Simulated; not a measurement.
# ZnSiP2: response to strain

The reference is ZnSiP2 in the chalcopyrite structure (space group I-42d, No. 122).

```
CELL_PARAMETERS angstrom
     -2.65320     2.65320     5.18990
      2.65320    -2.65320     5.18990
      2.65320     2.65320    -5.18990
ATOMIC_POSITIONS crystal
  Zn 0.00000 0.00000 0.00000
  Zn 0.75000 0.25000 0.50000
  Si 0.50000 0.50000 0.00000
  Si 0.25000 0.75000 0.50000
  P  0.87500 0.86208 0.48708
  P  0.13792 0.62500 0.01292
  P  0.37500 0.38792 0.51292
  P  0.61208 0.12500 0.98708
```

Cartesian axes are those of the cell as printed.

Strains are applied to the cell and any free atomic positions relax; under biaxial strain the out-of-plane vector relaxes too.

The values are results of LDA (plane waves to 420 eV, PAW, no spin-orbit coupling), not measurements.

Notes on the quantities. energy relative to the base: free energy F.

| biaxial strain, plane normal [001], relaxed out of plane (%) | energy relative to the base (meV/atom) |
|---|---|
| 0 | 0.0 |
| 0.75 | 1.0 |
| 1.5 | ? |
| 2.25 | 8.3 |
| 3 | 14.5 |

Problem. Fit ΔE = Aε² + Bε³ (ε in %) to the rows shown and predict the withheld row.

Solution. Least squares on the printed values gives A = 1.74 and B = -0.042 meV/atom (largest residual 0.0 meV/atom); this predicts 3.8 meV/atom, and the run gives 3.8 meV/atom, in agreement.

Whether these cells are dynamically stable was not tested.

The program is a code for electronic structure.
